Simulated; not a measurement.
A structure of MoSe2 on MoSe2 on MoSe2 (MoSe2 trigonal-prismatic (1H); facing atoms over hollows or bridges) off equilibrium:

```yaml
crystal:
  lattice:
    - [3.28228, 0.00000, 0.00000]
    - [-1.64114, 2.84254, 0.00000]
    - [0.00000, 0.00000, 34.22000]
  atoms:
    - { symbol: Se, position: [0.66667, 0.33333, 0.26300] }
    - { symbol: Mo, position: [0.33333, 0.66667, 0.31181] }
    - { symbol: Se, position: [0.66667, 0.33333, 0.36061] }
    - { symbol: Se, position: [0.00000, 0.00000, 0.45120] }
    - { symbol: Mo, position: [0.66667, 0.33333, 0.50000] }
    - { symbol: Se, position: [0.00000, 0.00000, 0.54880] }
    - { symbol: Se, position: [0.33333, 0.66667, 0.63939] }
    - { symbol: Mo, position: [0.00000, 0.00000, 0.68819] }
    - { symbol: Se, position: [0.33333, 0.66667, 0.73700] }
```

All values below come from PBE+D3(BJ) (plane waves to 420 eV, PAW). No spin–orbit coupling; the runs are not spin-polarised. Its k-point mesh 12×12×1, Fermi–Dirac width 0.01 eV. A dipole correction is on.

Question: What forces act on the atoms (eV/Å, in the order given)?

Answer: 
```
atom     Fx     Fy      Fz
----  -----  -----  ------
Se1   0.000  0.000  -0.075
Mo2   0.000  0.000   0.049
Se3   0.000  0.000   0.073
Se4   0.000  0.000  -0.082
Mo5   0.000  0.000   0.034
Se6   0.000  0.000   0.049
Se7   0.000  0.000  -0.093
Mo8   0.000  0.000  -0.015
Se9   0.000  0.000   0.061
```
